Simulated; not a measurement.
Start of a relaxation of zinc-blende BN (0 0 1) on silicon (0 0 1) (film strained to the substrate, started from cuts of the bulks and a machine-learned relaxation; slabs Si24 and B35N40, which can lie off the formulas), prepared with a machine-learned potential:

```xyz
99
Lattice="5.4700 0.0000 -0.0258 0.0000 5.4700 0.0009 -0.6043 0.4611 31.1125" Properties=species:S:1:pos:R:3 pbc="T T T"
Si    -0.1330     5.3064     2.1650
Si     2.6224     2.5783     2.1256
Si     1.2589     1.1424     0.5380
Si     3.9443     3.9774     0.7193
Si     2.6546     5.3229     4.8804
Si    -0.0762     2.5867     4.8970
Si     4.0042     1.2286     3.4996
Si     1.2672     3.9494     3.5082
Si    -0.0324     5.3191     7.6480
Si     2.7031     2.5870     7.6349
Si     1.3122     1.2255     6.2639
Si     4.0462     3.9626     6.2486
Si     2.7465     5.3183    10.3935
Si     0.0150     2.5671    10.4060
Si     4.0915     1.2206     9.0053
Si     1.3551     3.9551     9.0223
Si     0.0631     5.2352    13.1571
Si     2.8015     2.6112    13.1516
Si     1.4024     1.2071    11.7919
Si     4.1363     3.9418    11.7472
Si     2.6651     5.6057    15.9154
Si     0.3124     2.0919    15.9481
Si     4.1797     1.1691    14.4327
Si     1.4454     3.9023    14.6050
B      1.5021     3.7979    20.0180
B      4.7827     4.8998    19.9703
B      0.4036     1.5811    20.0172
B      3.6901     2.6951    19.9759
B      2.5993     0.5416    20.0055
B      1.9886     2.1959    18.0903
B     -0.1331     3.2340    18.1381
B      0.9943     5.4006    18.0889
B      4.2250     1.0616    18.0189
B      3.1157     4.3644    18.1136
B      1.5213     3.7947    23.8218
B      4.8018     4.8875    23.8081
B      0.4276     1.6078    23.8271
B      3.7081     2.7023    23.8123
B      2.6152     0.5120    23.8186
B      2.0577     2.1578    21.9145
B     -0.1348     3.2463    21.9144
B      0.9654     5.4331    21.9213
B      4.2461     1.0607    21.9053
B      3.1579     4.3455    21.8995
B      1.5241     3.7878    27.6600
B      4.8489     4.8856    27.6156
B      0.4239     1.6134    27.6552
B      3.7354     2.7027    27.6471
B      2.6350     0.5153    27.6194
B      2.0746     2.1579    25.7339
B     -0.1113     3.2464    25.7372
B      0.9861     5.4362    25.7324
B      4.2648     1.0598    25.7165
B      3.1714     4.3374    25.7305
B      2.0748     2.1295    29.5445
B     -0.1146     3.2596    29.6501
B      1.0036     5.4803    29.5549
B      4.2808     1.0062    29.5521
B      3.2358     4.3617    29.4757
N      0.9365     2.6597    19.1383
N      4.2310     3.7992    19.0680
N     -0.1298     0.5025    19.0324
N      3.1234     1.6226    19.0200
N      2.0564     4.9357    19.1281
N      0.8223     4.1178    17.2910
N      3.7755     5.3388    17.1892
N      4.6601     2.2667    17.1924
N      2.1500     3.4724    17.2850
N      1.4805     1.0705    16.9905
N      0.9662     2.7036    22.8714
N      4.2507     3.7952    22.8551
N     -0.1246     0.5124    22.8825
N      3.1563     1.6075    22.8673
N      2.0670     4.8871    22.8679
N      0.4063     4.3454    20.9762
N      3.7042     5.4472    20.9564
N      4.7784     2.1453    20.9513
N      2.6069     3.2481    20.9654
N      1.5065     1.0607    20.9906
N      0.9800     2.7061    26.6769
N      4.2766     3.7881    26.6578
N     -0.1023     0.5153    26.6654
N      3.1781     1.6142    26.6578
N      2.0770     4.8805    26.6702
N      0.4318     4.3417    24.7736
N      3.7120     5.4330    24.7634
N      4.8077     2.1539    24.7518
N      2.6186     3.2482    24.7671
N      1.5270     1.0617    24.7713
N      1.0566     2.7927    30.4476
N      4.1382     3.6803    30.4787
N     -0.0480     0.5247    30.4535
N      2.9934     1.1946    30.3891
N      2.3797     5.3241    30.4206
N      0.4578     4.3443    28.6168
N      3.7696     5.4249    28.4934
N      4.8043     2.1620    28.5816
N      2.6273     3.2487    28.5635
N      1.5292     1.0682    28.5219
```

All values below come from PBE (plane waves to 420 eV, PAW). Scalar-relativistic, without spin–orbit coupling; the runs are not spin-polarised. Its k-point mesh 4×4×1, Fermi–Dirac width 0.05 eV.

Held fixed: cell quantities a, b, gamma; free forces relaxed under 0.04 eV/Å.

Question: What does it relax into, and how much energy is released?

Answer: The energy falls by 2.094 eV, and the end has space group P1.

```xyz
99
Lattice="5.4698 0.0000 -0.0519 0.0001 5.4700 0.0140 -0.7564 0.5358 30.3085" Properties=species:S:1:pos:R:3 pbc="T T T"
Si    -0.2733     5.3703     2.1162
Si     2.6463     2.4282     2.0015
Si     1.1478     1.1146     0.6095
Si     3.9469     3.9151     0.6574
Si     2.5655     5.2577     4.7914
Si    -0.0911     2.5831     4.8198
Si     3.9495     1.2064     3.5203
Si     1.2312     3.9067     3.3255
Si    -0.1138     5.2672     7.5653
Si     2.6373     2.5562     7.5234
Si     1.2464     1.1748     6.1799
Si     3.9860     3.9202     6.1350
Si     2.6610     5.3350    10.2761
Si    -0.0837     2.4738    10.2963
Si     4.0088     1.1753     8.8524
Si     1.2763     3.9062     8.9456
Si     0.0459     5.0286    13.0398
Si     2.5900     2.7609    13.0079
Si     1.3023     1.1646    11.7371
Si     4.0369     3.9025    11.5441
Si     2.6486     5.8581    15.4890
Si     0.0383     1.9186    15.5036
Si     4.0614     1.1591    13.8024
Si     1.3387     3.8896    14.9725
B      1.3816     3.8777    19.4800
B      4.6665     4.9744    19.4374
B      0.2866     1.6677    19.4923
B      3.5662     2.7813    19.4422
B      2.4767     0.6178    19.4689
B      1.8659     2.2503    17.5934
B     -0.2904     3.3085    17.6461
B      0.8615     5.5150    17.6112
B      4.0984     1.1477    17.5589
B      3.0185     4.4565    17.6175
B      1.4166     3.8689    23.1735
B      4.6981     4.9615    23.1452
B      0.3234     1.6799    23.1777
B      3.6043     2.7748    23.1494
B      2.5110     0.5866    23.1549
B      1.9454     2.2349    21.3193
B     -0.2446     3.3229    21.3346
B      0.8530     5.5110    21.3381
B      4.1342     1.1381    21.2950
B      3.0425     4.4234    21.3061
B      1.4478     3.8496    26.8926
B      4.7644     4.9500    26.8259
B      0.3372     1.6776    26.8799
B      3.6325     2.7661    26.8670
B      2.5469     0.5807    26.8284
B      1.9782     2.2261    25.0144
B     -0.2073     3.3143    25.0363
B      0.8903     5.5051    25.0283
B      4.1687     1.1302    24.9854
B      3.0767     4.4071    25.0113
B      1.9845     2.1718    28.7577
B     -0.1959     3.3295    28.8248
B      0.9538     5.5219    28.7497
B      4.1889     1.0710    28.7026
B      3.1596     4.4472    28.6458
N      0.8078     2.7501    18.5844
N      4.1078     3.8802    18.5343
N     -0.2456     0.5895    18.5361
N      2.9906     1.7009    18.5083
N      1.9383     5.0100    18.5794
N      0.6330     4.2422    16.7737
N      3.6860     5.4393    16.7366
N      4.4950     2.3304    16.7213
N      2.0788     3.5271    16.7581
N      1.3535     1.1503    16.5426
N      0.8595     2.7779    22.2544
N      4.1423     3.8708    22.2233
N     -0.2327     0.5873    22.2616
N      3.0490     1.6835    22.2330
N      1.9565     4.9637    22.2498
N      0.2953     4.4200    20.4131
N      3.5854     5.5260    20.3841
N      4.6652     2.2249    20.3654
N      2.4854     3.3308    20.3895
N      1.3904     1.1403    20.4120
N      0.8894     2.7704    25.9569
N      4.1842     3.8541    25.9257
N     -0.1942     0.5823    25.9435
N      3.0817     1.6818    25.9225
N      1.9893     4.9471    25.9470
N      0.3307     4.4128    24.1117
N      3.6121     5.5056    24.0850
N      4.7084     2.2249    24.0624
N      2.5188     3.3194    24.0891
N      1.4275     1.1318    24.0930
N      0.8877     2.7487    29.6542
N      4.1607     3.8992    29.6267
N     -0.1161     0.5644    29.6136
N      2.9554     1.3051    29.5750
N      2.2810     5.3597    29.6197
N      0.3886     4.4037    27.8418
N      3.6887     5.4920    27.7075
N      4.7115     2.2216    27.7917
N      2.5427     3.3073    27.8235
N      1.4404     1.1280    27.7478
```
